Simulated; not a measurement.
## TaC under a change: isotropic strain −0.52 %

The reference is TaC in the rock salt structure (space group Fm-3m, No. 225; a = 4.4623 Å).

One thing is altered: an isotropic linear strain of −0.52 %, atoms relaxed at fixed cell.

Method: DFT with r2SCAN, PAW potentials and a 500 eV plane-wave cutoff, without spin-orbit coupling. Γ-centred 18×18×18 mesh, Fermi–Dirac width 0.05 eV.

The volume per atom decreases by 0.172 Å³ to 10.93 Å³ and the space group remains Fm-3m (No. 225). The shortest interatomic distance drops by 0.0116 Å to 2.220 Å and the energy grows by 2.9 meV/atom. The band gap stays zero.

Whether these cells are dynamically stable was not tested. The final runs are not spin-polarised. An odd electron count without spin: TaC.
